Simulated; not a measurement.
Short convergence ladders for Ta2N (P-3m1, 3 atoms in the cell)

```
CELL_PARAMETERS angstrom
      3.12220     0.00000     0.00000
     -1.56110     2.70390     0.00000
      0.00000     0.00000     4.88445
ATOMIC_POSITIONS crystal
  Ta 0.66667 0.33333 0.74529
  Ta 0.33333 0.66667 0.25471
  N  0.00000 0.00000 0.00000
```

Base method: LDA (PW92), default PAW files made with PBE (plane waves).

Base settings: basis.ecutwfc = 30.9 Ry; kpoints.mp_grid.grid = 12 12 7; hamiltonian.xc = lda; hamiltonian.pseudopotentials = {kind: paw} (the program's default PAW files); scf.occupations.method = fermi_dirac; scf.occupations.width = 0.0073 Ry.

Core times come from one kind of shared machine, to one figure; runs under 30 s give none.

**Zone-centre phonons against the cutoff**

In this ladder: phonons.method = dfpt.

The mesh stays at the base's, so the ladder's end is converged at best in this setting alone.

Frequencies are those of the unrelaxed cell, without the LO-TO term of polar crystals.

Only quantities that move along the ladder and can be compared are tabulated.

| basis.ecutwfc | highest zone-centre frequency (cm⁻¹) | lowest optical frequency (cm⁻¹) | core time / last (rough) |
|---|---|---|---|
| 15.4 Ry | 556.8 | 97.1 | 0.2 |
| 18.4 Ry | 505.3 | 86.6 | 0.2 |
| 21.7 Ry | 511.8 | 86.5 | 0.3 |
| 26.1 Ry | 514.9 | 87.4 | 0.3 |
| 30.9 Ry | 515.6 | 87.6 | 0.6 |
| 46.3 Ry | 515.6 | 87.6 | 1 |

Coarsest basis.ecutwfc that holds the lowest optical frequency within 5 cm⁻¹ of the last step, with all finer ones: 18.4 Ry, at about 0.2 of the last step's time; the step before is off by 9.6 cm⁻¹.

Coarsest basis.ecutwfc that holds the highest zone-centre frequency within 1 cm⁻¹ of the last step, with all finer ones: 26.1 Ry, at about 0.3 of the last step's time; the step before is off by 3.9 cm⁻¹.

**Zone-centre phonons against the mesh**

In this ladder: phonons.method = dfpt.

Frequencies are those of the unrelaxed cell, without the LO-TO term of polar crystals.

Only quantities that move along the ladder and can be compared are tabulated.

```tsv
kpoints.mp_grid.grid	highest zone-centre frequency (cm⁻¹)	lowest optical frequency (cm⁻¹)
3 3 2	556.9	-83.4
4 4 3	451.4	24.1
5 5 3	474.8	26.2
6 6 4	500.8	84.9
8 8 4	513.4	80.1
12 12 7	515.6	87.6
18 18 10	517.8	88.8
22 22 12	517.9	89.6
```

Coarsest kpoints.mp_grid.grid that holds the highest zone-centre frequency within 5 cm⁻¹ of the last step, with all finer ones: 8 8 4; the step before is off by 17 cm⁻¹.

Coarsest kpoints.mp_grid.grid that holds the lowest optical frequency within 5 cm⁻¹ of the last step, with all finer ones: 12 12 7; the step before is off by 9.5 cm⁻¹. The negative value on the coarsest mesh stands for an imaginary frequency, which the finer meshes don't show.

On the base run: the starting cell comes from a database of computed structures (which also holds hypothetical and non-ambient phases and stackings), without a prior relaxation at this level. Its lattice was rescaled by up to half a per cent. Spin polarisation is off; with an odd number of electrons in the cell that forces a metal, and a magnetic state may lie lower. In the base run, with a pressure of about -17 GPa the cell is away from its equilibrium volume at this level.

Keys are those of the program.
